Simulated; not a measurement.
A 64-atom cell of B on the Ga site in zinc-blende GaAs, charge 0, off equilibrium (a step of a relaxation). Calculation: PBE, PAW (plane waves to 420 eV). 2×2×2 shifted k-points, no spin polarisation. The relaxation began from host sites, with small random moves. Other starts of this defect can end lower.

```
64
Lattice="11.491 0.000 0.000 0.000 0.000 -11.491 0.000 11.491 0.000" Properties=species:S:1:pos:R:3 pbc="T T T"
B     -0.048     0.034    -0.011
Ga    -0.007     2.875    -2.878
Ga     2.882     2.873    -0.001
Ga     2.864    -0.001    -2.873
As     1.428     4.307    -1.439
As     1.430     1.442    -4.312
As     4.301     1.438    -1.433
As     4.305     4.317    -4.310
Ga     0.000     5.738    -0.005
Ga     0.007     8.623    -2.869
Ga     2.870     8.614     0.007
Ga     2.878     5.739    -2.871
As     1.446     9.996    -1.433
As     1.438     7.173    -4.309
As     4.313     7.184    -1.429
As     4.308    10.054    -4.300
Ga    -0.005    -0.006    -5.742
Ga     0.001     2.869    -8.627
Ga     2.869     2.872    -5.737
Ga     2.878     0.003    -8.612
As     1.444     4.312    -7.186
As     1.482     1.401   -10.072
As     4.310     1.445    -7.179
As     4.300     4.309   -10.056
Ga     0.008     5.750    -5.747
Ga     0.004     8.619    -8.626
Ga     2.876     8.619    -5.737
Ga     2.865     5.750    -8.617
As     1.444    10.050    -7.182
As     1.432     7.183   -10.047
As     4.310     7.174    -7.178
As     4.309    10.059   -10.047
Ga     5.748    -0.007     0.004
Ga     5.745     2.877    -2.881
Ga     8.616     2.876    -0.008
Ga     8.626     0.002    -2.867
As     7.186     4.305    -1.444
As     7.183     1.429    -4.314
As    10.066     1.420    -1.493
As    10.057     4.302    -4.305
Ga     5.745     5.741    -0.008
Ga     5.753     8.619    -2.878
Ga     8.620     8.627     0.000
Ga     8.624     5.738    -2.873
As     7.181    10.058    -1.428
As     7.184     7.179    -4.317
As    10.050     7.181    -1.429
As    10.048    10.060    -4.309
Ga     5.741    -0.003    -5.739
Ga     5.748     2.881    -8.623
Ga     8.613     2.869    -5.751
Ga     8.626     0.006    -8.618
As     7.176     4.310    -7.176
As     7.175     1.440   -10.052
As    10.055     1.442    -7.175
As    10.050     4.303   -10.058
Ga     5.739     5.751    -5.749
Ga     5.744     8.626    -8.623
Ga     8.614     8.619    -5.738
Ga     8.615     5.753    -8.614
As     7.175    10.049    -7.180
As     7.188     7.186   -10.049
As    10.050     7.186    -7.189
As    10.035    10.093   -10.013
```

### Question
Which atoms (counted from 1) feel the largest forces, and how much energy is released by the end of this relaxation?

### Answer

```csv
atom,Fx,Fy,Fz,size (eV/Å)
As39,0.85,-0.74,1.59,1.95
As13,-0.99,1.45,0.82,1.94
As64,1.13,0.62,-1.44,1.93
As22,-1.49,-0.58,-0.90,1.84
Ga52,-0.24,0.22,0.22,0.39
```
Relaxation lowers the energy by 1.43 eV.
